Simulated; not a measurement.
The structure below was relaxed with PBE-D3(BJ), no SOC.

```xyz
8
Lattice="3.7691 0.0000 0.0000 -1.8845 3.2641 0.0000 0.0000 0.0000 15.9598" Properties=species:S:1:pos:R:3 pbc="T T T"
Se     0.0000     2.1761     1.5896
Ga     1.8845     1.0880     2.7682
Ga     1.8845     1.0880     5.2117
Se     0.0000     2.1761     6.3903
Se     1.8845     1.0880     9.5695
Ga     0.0000     2.1761    10.7481
Ga     0.0000     2.1761    13.1916
Se     1.8845     1.0880    14.3702
```

Q: Find the space group and the Wyckoff positions.

A: Space group P6₃/mmc (No. 194); a = 3.769 Å, b = 3.769 Å, c = 15.960 Å, α = 90.00°, β = 90.00°, γ = 120.00°

```tsv
atom	site	symmetry	x	y	z
Se	4f	3m.	0.3333	0.6667	0.0996
Ga	4f	3m.	0.6667	0.3333	0.1734
```

Q: Describe the coordination.

A: The crystal has 8 atoms in its conventional cell. Cell: a = b = 3.7691 Å, c = 15.9598 Å, α = β = 90.00°, γ = 120.00°. Se is surrounded by 3 Ga at 2.475 Å (trigonal pyramidal). Ga has 3 Se at 2.475 Å and 1 Ga at 2.444 Å (distorted tetrahedral); the Ga–Ga pair is a covalent bond inside the layer. (Neighbours: up to the widest gap in distance over summed covalent radii, below 1.35, at either atom.)

Relaxations keep the symmetry of their start, so a distortion to a lower symmetry or another phase is not found.
